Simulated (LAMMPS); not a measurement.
An MD run on a melt made from Cu (fcc), 4000 atoms, at 1900 K and 0 GPa, brought to that temperature within a few picoseconds.

Method: classical MD, pair style eam/alloy, file CuNi.eam.alloy; code LAMMPS.

```
Property                                                                                                                              Value
-----------------------------------------------------------------------------------------  ------------------------------------------------
state found                                                                                                                          liquid
density                                                                                                               7.5327 ± 0.0004 g/cm³
volume per atom                                                                                                         14.0085 ± 0.0008 Å³
enthalpy per atom                                                                                                       -2.8676 ± 0.0003 eV
first peak of g(r)                                                                                                       2.47 Å, height 2.4
coordination number                                                                                                12.9 (counted to 3.54 Å)
most common Cu-Cu-Cu angle                                                                 in the 3° bin centred on 55.5° (mean of all 96°)
self-diffusion coefficient of Cu (not corrected for cell size; error set to 5 % at least)                         (7.4 ± 0.4) × 10^-5 cm²/s
mean frequency of the velocity spectrum                                                                                             4.1 THz
cost                                                                                                          around 6 core-minutes (rough)
```

Potential: file CuNi.eam.alloy of the LAMMPS distribution; its header cites Onat and Durukanoglu, J Phys Cond Matt, 26, 035404 (2014).

States go by the mean squared displacement: a species diffuses where it passes 1.5 Å², still rises and gives D over 1e-6 cm²/s; a crystal has left its structure where atoms lie 0.35 Å off their sites on average or a cubic box changes its shape by 3 %.

The ± values are statistical; the model's systematic error is not in them.

```
frequency (THz)  spectral density (1/THz)
---------------  ------------------------
0.07400                            0.1186
0.3700                             0.1145
0.6660                             0.1138
0.9615                             0.1172
1.257                              0.1224
1.553                              0.1280
1.849                              0.1323
2.145                              0.1364
2.441                              0.1403
2.736                              0.1406
3.032                              0.1423
3.328                              0.1452
3.624                              0.1422
3.920                              0.1385
4.216                              0.1355
4.511                              0.1333
4.807                              0.1305
5.103                              0.1245
5.399                              0.1190
5.695                              0.1133
5.991                              0.1064
6.286                              0.0984
6.582                              0.0900
6.878                              0.0810
7.174                              0.0696
7.470                              0.0593
7.766                              0.0501
8.062                              0.0419
8.357                              0.0352
8.653                              0.0289
8.949                              0.0238
9.245                              0.0203
9.541                              0.0171
9.836                              0.0139
10.13                              0.0117
10.43                              0.0101
10.72                              0.0088
11.02                              0.0076
11.32                              0.0064
11.61                              0.0055
11.91                              0.0047
12.20                              0.0041
12.50                              0.0035
12.79                              0.0031
13.09                              0.0027
13.39                              0.0023
13.68                              0.0020
13.98                              0.0017
14.27                              0.0015
14.57                              0.0013
```

| q (1/Å) | number structure factor |
|---|---|
| 0.6800 | 0.038 |
| 0.8800 | 0.042 |
| 1.080 | 0.047 |
| 1.280 | 0.065 |
| 1.480 | 0.081 |
| 1.680 | 0.108 |
| 1.880 | 0.162 |
| 2.080 | 0.244 |
| 2.280 | 0.422 |
| 2.480 | 0.837 |
| 2.680 | 1.45 |
| 2.880 | 1.90 |
| 3.080 | 1.89 |
| 3.280 | 1.50 |
| 3.480 | 1.09 |
| 3.680 | 0.843 |
| 3.880 | 0.736 |
| 4.080 | 0.698 |
| 4.280 | 0.709 |
| 4.480 | 0.764 |
| 4.680 | 0.851 |
| 4.880 | 0.954 |
| 5.080 | 1.06 |
| 5.280 | 1.13 |
| 5.480 | 1.17 |
| 5.680 | 1.17 |
| 5.880 | 1.13 |
| 6.080 | 1.06 |
| 6.280 | 0.998 |
| 6.480 | 0.946 |
| 6.680 | 0.915 |
| 6.880 | 0.907 |
| 7.080 | 0.917 |
| 7.280 | 0.942 |
| 7.480 | 0.974 |
| 7.680 | 1.01 |
| 7.880 | 1.03 |
| 8.080 | 1.05 |
| 8.280 | 1.05 |
| 8.480 | 1.04 |
| 8.680 | 1.03 |
| 8.880 | 1.01 |
| 9.080 | 0.995 |
| 9.280 | 0.981 |
| 9.480 | 0.972 |
| 9.680 | 0.970 |
| 9.880 | 0.975 |
| 10.08 | 0.984 |
| 10.28 | 0.994 |
| 10.48 | 1.00 |
| 10.68 | 1.01 |
| 10.88 | 1.02 |
| 11.08 | 1.02 |
| 11.28 | 1.01 |
| 11.48 | 1.01 |
| 11.68 | 1.00 |
| 11.88 | 0.999 |
